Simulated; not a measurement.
Consider GaSe in the beta-GaS type structure (space group P6_3/mmc, No. 194; layered, stacked along the Cartesian z axis).

```
GaSe
1.0
    3.76901     0.00000     0.00000
   -1.88451     3.26406     0.00000
    0.00000     0.00000    15.95971
Ga Se
4 4
Direct
  0.33333   0.66667   0.17345
  0.66667   0.33333   0.67345
  0.66667   0.33333   0.82655
  0.33333   0.66667   0.32655
  0.33333   0.66667   0.59959
  0.66667   0.33333   0.09959
  0.66667   0.33333   0.40041
  0.33333   0.66667   0.90041
```

Cartesian axes are those of the cell as printed.

Level of theory: plane-wave PAW DFT at the PBE-D3(BJ) level (unnamed code 420 eV), spin-orbit coupling left out.

It is then changed as follows: uniaxial strain ε_yy = +4.11 %, all other strain components held at zero, atoms relaxed at fixed cell.

### Question
Predict the stress tensor and what it implies for the stiffness.

### Answer
Stress of the strained cell less that of the base (GPa, compression positive):
```
  -0.79    0.00    0.00
   0.00   -3.42    0.00
   0.00    0.00   -0.35
```

Then −Δσ_ii/ε with ε = 0.0411 gives secant stiffness values (nonlinear terms included at this strain): C22 ≈ 83 GPa, C12 ≈ 19 GPa and C23 ≈ 8.6 GPa.

As a check, the harmonic strain energy −½ V₀ Δσ:ε is 11 meV/atom; the computed energy rise is 11 meV/atom.

Whether these cells are dynamically stable was not tested.
